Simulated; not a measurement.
Consider a 16-atom cell of Cu(Ga,Rh)O2 started in the delafossite structure, site fractions Ga 0.500, Rh 0.500, short-range order -0.33 in the first shell of the mixed sites (0 is random, a negative value favours unlike neighbours), space group C2/m at the end, an ordered arrangement that its symmetry holds. Its start:

```xyz
16
Lattice="3.0709 5.3190 0.0000 3.0599 -5.3126 -0.0008 -1.5328 -0.8880 -5.7577" Properties=species:S:1:pos:R:3 pbc="T T T"
Ga     1.5340     0.8873    -2.8791
Rh     3.0640    -1.7690    -2.8795
Ga    -0.0014    -1.7722    -2.8791
Rh     1.5285    -4.4285    -2.8795
Cu     1.5533    -2.6698    -0.0018
Cu    -0.0233     0.0135     0.0014
Cu     3.0887    -0.0103    -0.0018
Cu     1.5121     2.6730     0.0014
O      0.0389    -0.0224    -1.8528
O      1.4922    -2.6345    -1.8508
O      1.5743     2.6370    -1.8528
O      3.0277     0.0250    -1.8508
O      3.0292     1.7971    -3.9054
O      4.6357    -0.9034    -3.9082
O      1.4937    -0.8624    -3.9054
O      3.1003    -3.5629    -3.9082
```

Values marked by level come from PBE (plane waves to 420 eV, PAW); HSE06 (plane waves to 420 eV, PAW). Geometries and values that name no level are of the first. Spin–orbit coupling is left out; PBE gaps are too small against experiment. Its k-point mesh 5×4×4, Fermi–Dirac width 0.01 eV. HSE06 ran on meshes of its own (3×3×3); its edges and gaps are taken over the mesh and over extra points off it, mostly where PBE has its edges.

### Question
Predict the alloy's volume, bond lengths and gap.

### Answer
The volume per atom is 11.73 Å³, the Ga–O bonds is 2.024 Å on average, from 2.010 to 2.032 (12) and the O–Rh bonds is 2.060 Å on average, from 2.057 to 2.068 (12). The Cu–O bonds comes out as 1.854 Å on average, from 1.853 to 1.856 (8) and the PBE gap over the mesh and listed points off it is 1.05 eV. The HSE06 gap (3×3×3 mesh) comes out as 2.45 eV.
